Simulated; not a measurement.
The starting structures come from a database of crystals and need not be the phases stable at ambient conditions.

Consider the following.

```
CdTe
1.0
    4.67575     0.00000     0.00000
    0.00000     7.63690     0.00000
    2.29233     0.00000     4.07528
Cd Te
2 2
Direct
  0.84847   0.00017   0.84847
  0.15153   0.50017   0.15153
  0.18219   0.12483   0.18219
  0.81781   0.62483   0.81781
```

Space group of this cell: Cmc2_1. The cell is taken as given; by r2SCAN its mean pressure is -1.2 GPa.

All values below come from r2SCAN (plane waves, PAW).

The current runs along the normal of the first two printed vectors; no spin-orbit coupling. Scaled by the factor s: all lengths (ions clamped). The meshes follow the cell: 8×4×8 and 8×4 across at s = 0.98, 8×4×8 and 6×4 across at s = 1.00, 8×4×8 and 6×4 across at s = 1.02.

```csv
s,mean pressure (GPa),slowest mid-gap decay constant κ (1/Å)
0.98,1.2,0.090
1.00,-1.2,0.079
1.02,-3.0,?
```

Take the slope of the slowest mid-gap decay constant κ against ln s from the two given rows, extrapolate to s = 1.02, and say what the run there gives.

Slope = (0.090 − 0.079) / ln 0.98 = -0.544 1/Å. The line gives 0.079 + (-0.544) × ln 1.02 = 0.068 1/Å. The run gives 0.069 1/Å, which is on the line within the rounding of the values.
